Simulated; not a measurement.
**PbSe: tensor shear ε_yz = +3.96 %**

Base system: PbSe in the rock salt structure (space group Fm-3m, No. 225; a = 6.1016 Å). Axes: x, y, z lie along the cube axes.

One thing is altered: a pure shear with ε_yz = ε_zy = 0.0396, atoms relaxed at fixed cell.

Method: PBEsol, no spin-orbit coupling. Γ-centred 9×9×9 mesh, Fermi–Dirac width 0.05 eV.

```json
[
 {"quantity": "volume per atom", "base": "28.39 Å³", "changed": "28.35 Å³", "shift": "-0.04 Å³"},
 {"quantity": "space group", "base": "Fm-3m (No. 225)", "changed": "Immm (No. 71)", "shift": "–"},
 {"quantity": "shortest interatomic distance", "base": "3.051 Å", "changed": "3.051 Å", "shift": "0.000 Å"},
 {"quantity": "energy relative to the base (free energy F)", "base": "0 meV/atom", "changed": "+9.7 meV/atom", "shift": "+9.7 meV/atom"},
 {"quantity": "band gap", "base": "0.17 eV", "changed": "zero", "shift": "–"},
 {"quantity": "stress (xx, yy, zz, yz, xz, xy; compression positive) (rough)", "base": "–", "changed": "(-0.1, 0.0, 0.0, -1.4, 0.0, 0.0) GPa", "shift": "–"}
]
```

The mesh was chosen for an insulator and is coarse for the gapless case. Without a gap, meshes like the base's 9×9×9 leave anisotropic stresses uncertain by several tenths of a GPa, and small strain energies with them. With Pb present, leaving out spin-orbit coupling can change the band edges. The cells carry an imposed strain or load. No phonon test of stability was made. The final runs are not spin-polarised. A zero or small gap of PbSe can be the functional's error rather than a property of the material.
